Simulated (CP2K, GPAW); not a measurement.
A GPAW input for a self-consistent single point of LiBeSb (P6_3mc, 6 atoms in the cell) (DFT LDA (Perdew-Wang 92), plane waves, GPAW PAW datasets LDA (gpaw-data 1.0.1)):

```python
from ase import Atoms
from ase.units import GPa
from gpaw import GPAW

atoms = Atoms(['Li', 'Li', 'Be', 'Be', 'Sb', 'Sb'],
              cell=[[4.088981, 0.000000, 0.000000],
                    [-2.044491, 3.541161, 0.000000],
                    [0.000000, 0.000000, 6.645174]],
              scaled_positions=[[0.000000, 0.000000, 0.652600],
                                [0.000000, 0.000000, 0.152600],
                                [0.666667, 0.333333, 0.507230],
                                [0.333333, 0.666667, 0.007230],
                                [0.666667, 0.333333, 0.890180],
                                [0.333333, 0.666667, 0.390180]],
              pbc=True)

calc = GPAW(mode={'name': 'pw', 'ecut': 850},
            xc='LDA',
            kpts=(9, 9, 5),
            occupations={'name': 'fermi-dirac', 'width': 0.05},
            nbands=-8,
            convergence={'density': 1e-05, 'energy': 1e-05, 'bands': -6},
            symmetry={'symmorphic': False, 'tolerance': 0.0005},
            maxiter=120,
            txt='-')

atoms.calc = calc

energy = atoms.get_potential_energy()
print('Energy (eV):', round(energy, 6))
forces = atoms.get_forces()
print('Forces (eV/Ang):')
print(forces.round(5))
stress = atoms.get_stress()
print('Stress (GPa, Voigt):', (stress / GPa).round(4))
```

Task: Write the same calculation as an input for CP2K.

Result: One input that does it (others would too):

```
&GLOBAL
  PROJECT scf
  RUN_TYPE ENERGY_FORCE
  PRINT_LEVEL MEDIUM
&END GLOBAL
&FORCE_EVAL
  METHOD Quickstep
  STRESS_TENSOR ANALYTICAL
  &DFT
    BASIS_SET_FILE_NAME BASIS_MOLOPT
    POTENTIAL_FILE_NAME GTH_POTENTIALS
    &QS
      METHOD GPW
      EPS_DEFAULT 1E-11
    &END QS
    &MGRID
      CUTOFF 600
      REL_CUTOFF 50
      NGRIDS 5
    &END MGRID
    &SCF
      SCF_GUESS ATOMIC
      EPS_SCF 1E-7
      MAX_SCF 100
      ADDED_MOS 5
      &DIAGONALIZATION
        ALGORITHM STANDARD
      &END DIAGONALIZATION
      &MIXING
        METHOD BROYDEN_MIXING
        ALPHA 0.4
        NBUFFER 12
        BETA 1.5
      &END MIXING
      &SMEAR ON
        METHOD FERMI_DIRAC
        ELECTRONIC_TEMPERATURE [K] 580.23
      &END SMEAR
    &END SCF
    &KPOINTS
      SCHEME MONKHORST-PACK 9 9 5
    &END KPOINTS
    &XC
      &XC_FUNCTIONAL PADE
      &END XC_FUNCTIONAL
    &END XC
    &PRINT
      &MO
        EIGENVALUES T
        OCCUPATION_NUMBERS T
        NDIGITS 8
        FILENAME mo
        &EACH
          QS_SCF 0
        &END EACH
        ADD_LAST NUMERIC
      &END MO
      &MULLIKEN ON
      &END MULLIKEN
    &END PRINT
  &END DFT
  &SUBSYS
    &CELL
      ABC 4.08898100 4.08898088 6.64517400
      ALPHA_BETA_GAMMA 90.00000000 90.00000000 120.00000902
      PERIODIC XYZ
    &END CELL
    &COORD
      SCALED
      Li       0.00000000     0.00000000     0.65260000
      Li       0.00000000     0.00000000     0.15260000
      Be       0.66666700     0.33333300     0.50723000
      Be       0.33333300     0.66666700     0.00723000
      Sb       0.66666700     0.33333300     0.89018000
      Sb       0.33333300     0.66666700     0.39018000
    &END COORD
    &KIND Li
      BASIS_SET DZVP-MOLOPT-SR-GTH
      POTENTIAL GTH-PADE-q3
    &END KIND
    &KIND Be
      BASIS_SET DZVP-MOLOPT-SR-GTH
      POTENTIAL GTH-PADE-q4
    &END KIND
    &KIND Sb
      BASIS_SET DZVP-MOLOPT-SR-GTH
      POTENTIAL GTH-PADE-q5
    &END KIND
  &END SUBSYS
  &PRINT
    &FORCES ON
    &END FORCES
    &STRESS_TENSOR ON
    &END STRESS_TENSOR
  &END PRINT
&END FORCE_EVAL
```

Basis, cutoffs, solver keys and any potentials are the target program's own. This input uses DFT LDA (Pade form), GPW, DZVP-MOLOPT-SR-GTH basis, GTH-PADE potentials (GTH_POTENTIALS). LDA parametrisations can differ slightly between programs.

The starting cell comes from a database of computed structures (which also holds hypothetical and non-ambient phases and stackings), without a prior relaxation at this level. For this run, on top of that: lattice scaled by 0.98.
